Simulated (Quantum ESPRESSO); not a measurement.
Input and output of a self-consistent single point for Mg3Si2O9 (Cm, 14 atoms in the cell) (Quantum ESPRESSO).

Method of the run: LDA (PZ), GBRV 1.5 ultrasoft (LDA) pseudopotentials (plane waves; Quantum ESPRESSO 7.5).

```yaml
crystal:
  lattice:
    - [2.69984, -4.70082, 0.00000]
    - [2.69984, 4.70082, 0.00000]
    - [-0.43602, 0.00000, 7.32315]
  atoms:
    - { symbol: Mg, position: [0.09848, 0.09848, 0.54659] }
    - { symbol: Mg, position: [0.80997, 0.45379, 0.54960] }
    - { symbol: Mg, position: [0.45379, 0.80997, 0.54960] }
    - { symbol: Si, position: [0.15238, 0.81938, 0.93477] }
    - { symbol: Si, position: [0.81938, 0.15238, 0.93477] }
    - { symbol: O, position: [0.99292, 0.99292, 0.00622] }
    - { symbol: O, position: [0.99088, 0.49194, 0.00657] }
    - { symbol: O, position: [0.49194, 0.99088, 0.00657] }
    - { symbol: O, position: [0.13346, 0.80092, 0.70913] }
    - { symbol: O, position: [0.80092, 0.13346, 0.70913] }
    - { symbol: O, position: [0.46276, 0.46276, 0.65467] }
    - { symbol: O, position: [0.74676, 0.74676, 0.42413] }
    - { symbol: O, position: [0.44461, 0.13673, 0.42412] }
    - { symbol: O, position: [0.13673, 0.44461, 0.42412] }
```

Reference input (self-consistent single point, DFT, LDA (PZ), plane waves, GBRV 1.5 ultrasoft (LDA) pseudopotentials): ecutwfc = 40 Ry; ecutrho = 200 Ry; occupations = smearing; smearing = fermi-dirac; degauss = 0.0073499 Ry; potentials = {Mg: mg_lda_v1.4.uspp.F.UPF, Si: si_lda_v1.uspp.F.UPF, O: o_lda_v1.2.uspp.F.UPF}; K_POINTS = automatic 4 4 3 0 0 0; conv_thr = 1e-10 Ry; mixing_beta = 0.5. This run's input differs from it in these lines:

```diff
@@ -13,3 +13,3 @@
   ecutwfc = 40
-  ecutrho = 200
+  ecutrho = 80
   occupations = 'smearing'
```

Output (repeated stretches shortened):

```
     Self-consistent Calculation

     iteration #  1     ecut=    40.00 Ry     beta= 0.50

     negative rho (up, down):  1.573E-03 0.000E+00

     total energy              =    -684.61289390 Ry
     estimated scf accuracy    <       2.79981233 Ry

     iteration #  2     ecut=    40.00 Ry     beta= 0.50

     negative rho (up, down):  1.516E-03 0.000E+00

     total energy              =    -685.19685128 Ry
     estimated scf accuracy    <       4.69890565 Ry

     iteration #  3     ecut=    40.00 Ry     beta= 0.50

     negative rho (up, down):  1.559E-03 0.000E+00

     total energy              =    -685.33139783 Ry
     estimated scf accuracy    <       4.21031214 Ry

   [... 12 blocks of this kind left out ...]

     iteration # 16     ecut=    40.00 Ry     beta= 0.50

     negative rho (up, down):  2.752E-03 0.000E+00

     total energy              =    -685.71746560 Ry
     estimated scf accuracy    <          3.1E-10 Ry

     iteration # 17     ecut=    40.00 Ry     beta= 0.50

     negative rho (up, down):  2.752E-03 0.000E+00
     End of self-consistent calculation

     the Fermi energy is     1.9344 ev

!    total energy              =    -685.71746559 Ry
     estimated scf accuracy    <          5.2E-11 Ry
     smearing contrib. (-TS)   =      -0.03637752 Ry
     internal energy E=F+TS    =    -685.68108807 Ry

     convergence has been achieved in  17 iterations

     negative rho (up, down):  2.752E-03 0.000E+00

     Forces acting on atoms (cartesian axes, Ry/au):

     atom    1 type  1   force =    -0.00246013    0.00000000   -0.01015974
     atom    2 type  1   force =     0.00017531   -0.00081288   -0.01218512
     atom    3 type  1   force =     0.00017531    0.00081288   -0.01218512
     atom    4 type  2   force =     0.00188420    0.00445860   -0.00355207
     atom    5 type  2   force =     0.00188420   -0.00445860   -0.00355207
   [... lines left out ...]
     Total force =     0.065820     Total SCF correction =     0.000012
   [... lines left out ...]

     negative rho (up, down):  2.752E-03 0.000E+00
          total   stress  (Ry/bohr**3)                   (kbar)     P=      -66.22
  -0.00045697   0.00000000   0.00000659          -67.22        0.00        0.97
   0.00000000  -0.00047907   0.00000000            0.00      -70.47        0.00
   0.00000659   0.00000000  -0.00041444            0.97        0.00      -60.97

   JOB DONE.
```

The run converged in 17 iterations. Against the reference run the free energy falls by 8.5 meV/atom, the pressure goes from -7.17 to -6.62 GPa and the largest force hardly changes (0.736 to 0.734 eV/Å). An ecutrho of 80 Ry is only twice ecutwfc, below the factor of four needed to hold the full density of the plane waves, so these shifts come from a truncated density and are no gain in accuracy.

The starting cell comes from a database of computed structures (which also holds hypothetical and non-ambient phases and stackings), without a prior relaxation at this level. The atoms form a serpentine (lizardite-like) layer without its hydrogen, a hypothetical compound with too few electrons to fill the O 2p shell. The run gives no clean gap, as expected for such holes without spin polarisation. Magnetic states were not tried and may lie lower, so this does not show that the compound is a metal.

Cost on one core of a shared machine: roughly 2 min.
